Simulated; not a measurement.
Take WSi$_{2}$ (space group I4/mmm, No. 139; a = 3.229 Å, c = 7.870 Å; relaxed with 0.1 eV smearing) as the base. Axes: x, y, z lie along a, b, c of the conventional cell.

Computed with PBE, spin-orbit coupling left out.

Strains are applied to the cell and any free atomic positions relax.

One change was made to it. Results:

The pressure (mean of the normal stresses, compression positive) goes from zero to -3.0 GPa; the energy grows by 3.9 meV/atom; the shortest interatomic distance shrinks by 0.0034 Å (2.605 Å → 2.601 Å).

Task: Which of these changes matches the shifts?
A. uniaxial strain ε_xx = +1.50 %
B. uniaxial strain ε_xx = −2.50 %
C. uniaxial strain ε_xx = −1.00 %
D. uniaxial strain ε_xx = +1.00 %

Result: A, uniaxial strain ε_xx = +1.50 %. For comparison, the energy relative to the base in the other runs: uniaxial strain ε_xx = +1.00 % gives +1.7 meV/atom; uniaxial strain ε_xx = −1.00 % gives +1.8 meV/atom; uniaxial strain ε_xx = −2.50 % gives +12 meV/atom.

No phonon test of stability was made. All final runs are without spin polarisation.
